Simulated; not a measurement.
The reference is AlCo in the CsCl type structure (space group Pm-3m, No. 221; a = 2.8250 Å; weakly magnetic (sensitive to the mesh); relaxed with 0.1 eV smearing). Axes: x, y, z lie along the cube axes.

The values are results of r2SCAN (PAW, spin-orbit coupling left out), not measurements.

A first run, uniaxial strain ε_yy = +1.62 %, gives secant values C11 ≈ 260 GPa and C12 ≈ 140 GPa from its stress. A second run applies uniaxial stress, 5 GPa compression along z.

Task: What does linear elasticity predict for Young's modulus in the second run, and what does the run give?

Result: Linear elasticity: (C11 − C12)(C11 + 2 C12)/(C11 + C12) = 160 GPa. The run gives 260 GPa; any difference comes from nonlinear terms at these strains and numerical noise.

Other magnetic orders, which the real material may have, were not ruled out. Beyond what the load breaks, stability against distortions was not tested.
